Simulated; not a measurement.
# Ca₂ZnN₂ (I4/mmm, No. 139)

Method: PBEsol (PAW).

Settings: plane-wave cutoff 500 eV, 16×16×16 k mesh, gaussian smearing 0.02 eV, scalar-relativistic PAW data made under PBE.

Cell: relaxed at this level.

```
Property                                              Value
------------------------------  ---------------------------
equilibrium volume per atom                   15.63 Å³/atom
equilibrium lattice constant a                      3.545 Å
lattice parameter c                                12.434 Å
band gap                        0.67 eV (on the SCF k mesh)
```

Measured, for comparison: band gap 1.6 eV (temperature not stated, not corrected to a static lattice; as tabulated in Kumar and Gautam (2023), arXiv:2209.12458). Computed (rounded) less measured: band gap -0.93 eV.

The computed numbers hold no vibrational or temperature effects.

The program is a code for electronic structure.
